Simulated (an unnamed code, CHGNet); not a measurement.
For PbI2 (R-3m, No. 166), the machine-learned potential CHGNet 0.3.0 (trained on PBE and PBE+U data) gives:

| Item | Value |
|---|---|
| lattice parameter a | 4.648 Å |
| c axis length | 23.779 Å |

Task: What does PBE-D4 in the unnamed code (plane waves, PAW) give for the same quantities?

Result: 
- lattice constant a: 4.544 Å (falls by 2.2 %)
- lattice parameter c: 21.116 Å (decreases by 11 %)

Changes are worked out from the printed values.

Unless a cell is named, each level is at its own relaxed cell (CHGNet 0.3.0 49.43, PBE-D4 41.96 Å³/atom).

Levels without +SOC leave out spin–orbit coupling, which shifts energies and cells of such heavy elements.

The unnamed code's density-functional and Hartree–Fock values are scalar-relativistic unless marked +SOC, with PAW data made under PBE.

The unnamed code is a first-principles code.
